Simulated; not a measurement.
The parent structure is CoPdO2 (space group R-3m, No. 166; a = 2.8623 Å, c = 17.8530 Å (hexagonal axes); not spin-polarised; relaxed with 0.1 eV smearing). Axes: x lies along a and z along c of the hexagonal cell.

(Cell as relaxed with PBE.)

Levels (PAW): PBE (420 eV, no SOC); r2SCAN (500 eV, spin-orbit coupling left out).

Each level relaxes its own structure.

```tsv
base	PBE	r2SCAN
volume per atom	10.56 Å³	10.23 Å³
lattice parameter a	5.409 bohr	5.339 bohr
band gap	zero	zero
```

Now apply this change: tensor shear ε_yz = −0.58 % (engineering shear γ = -0.0116), atoms relaxed at fixed cell.

```csv
quantity,PBE,r2SCAN
energy relative to the base (free energy F),+0.3 meV/atom,(withheld)
"stress (xx, yy, zz, yz, xz, xy; compression positive)","(0.0, 0.0, 0.0, 0.7, 0.0, 0.0) GPa",(withheld)
shortest interatomic distance,3.608 bohr,(withheld)
```

Problem. What does r2SCAN give?

Solution. 
- energy relative to the base (free energy F), r2SCAN: +0.3 meV/atom
- stress (xx, yy, zz, yz, xz, xy; compression positive), r2SCAN: (-0.1, 0.1, 0.0, 0.7, 0.0, 0.0) GPa
- shortest interatomic distance, r2SCAN: 3.573 bohr

PBE's shortest interatomic distance lies 0.035 bohr above r2SCAN's (1.0 %); the two agree on the energy relative to the base. Neither level is exact; r2SCAN is the comparison here, not a measurement.

The cells carry an imposed strain or load. Stability against distortions was not tested. Seeded moments were not kept for the base. No Hubbard U is applied and the magnetic state is the run's own (CoPdO2 not spin-polarised; CoPdO2 non-magnetic); small cells can't hold the antiferromagnetic order that many such compounds have, so gaps and moments can be off. The final runs are not spin-polarised. An odd electron count without spin: CoPdO2.
